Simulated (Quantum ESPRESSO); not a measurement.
**A short convergence ladder for CoPtO2 (R3m, 4 atoms in the cell)**

```xyz
4
Lattice="1.4052 0.8113 5.9097 -1.4052 0.8113 5.9097 0.0000 -1.6226 5.9097" Properties=species:S:1:pos:R:3 pbc="T T T"
Co     0.0000     0.0000     8.9145
Pt     0.0000     0.0000     0.0000
O      0.0000     0.0000    15.7391
O      0.0000     0.0000     1.9899
```

Base method: PBE, GBRV 1.5 ultrasoft (PBE) pseudopotentials (plane waves; Quantum ESPRESSO).

Base settings: ecutwfc = 50 Ry; ecutrho = 400 Ry; occupations = smearing; smearing = gauss; degauss = 0.0073499 Ry; potentials = {Co: co_pbe_v1.2.uspp.F.UPF, Pt: pt_pbe_v1.4.uspp.F.UPF, O: o_pbe_v1.2.uspp.F.UPF}; K_POINTS = automatic 6 6 6 0 0 0; conv_thr = 1e-10 Ry; mixing_beta = 0.4.

The count of work is k-points × plane waves × bands × iterations; it is no time. 

**The k-point mesh**

The second cell is the first with its lattice scaled by 0.98.

Only quantities that move along the ladder and can be compared are tabulated.

| K_POINTS | free energy less the last step's (meV/atom) | energy of the compressed cell less the first (meV/atom) | pressure (GPa) | largest difference of a force vector from the last step's (eV/Å) | count of work / last |
|---|---|---|---|---|---|
| automatic 2 2 2 0 0 0 | 614.36 | 169.23 | 33.53 | 0.771 | 0.047 |
| automatic 4 4 4 0 0 0 | -25.06 | 81.30 | 11.57 | 0.056 | 0.16 |
| automatic 6 6 6 0 0 0 | -23.01 | 74.06 | 9.80 | 0.076 | 0.38 |
| automatic 9 9 9 0 0 0 | 0.00 | 78.38 | 10.90 | 0.000 | 1.0 |

Coarsest K_POINTS that holds the energy of the compressed cell less the first within 2 meV/atom: not settled: the last two steps still differ by 4.3 meV/atom, over half the tolerance, so the ladder does not show it.

Coarsest K_POINTS that holds the free energy within 5 meV/atom: not settled: the last two steps still differ by 23 meV/atom, over half the tolerance, so the ladder does not show it.

Coarsest K_POINTS that holds the pressure within 1 GPa: not settled: the last two steps still differ by 1.1 GPa, over half the tolerance, so the ladder does not show it.

On the base run: the starting cell comes from a database of computed structures (which also holds hypothetical and non-ambient phases and stackings), without a prior relaxation at this level. Its lattice was rescaled by up to half a per cent. One atom was moved a little off its site on purpose. Spin polarisation is off; with an odd number of electrons in the cell that forces a metal, and a magnetic state may lie lower. In the base run, with a pressure of about 10 GPa the cell is away from its equilibrium volume at this level. In the base run, forces exceed 1 eV/Å. Without a gap this mesh is coarse (it stands for a supercell whose shortest vector is 17 Å).
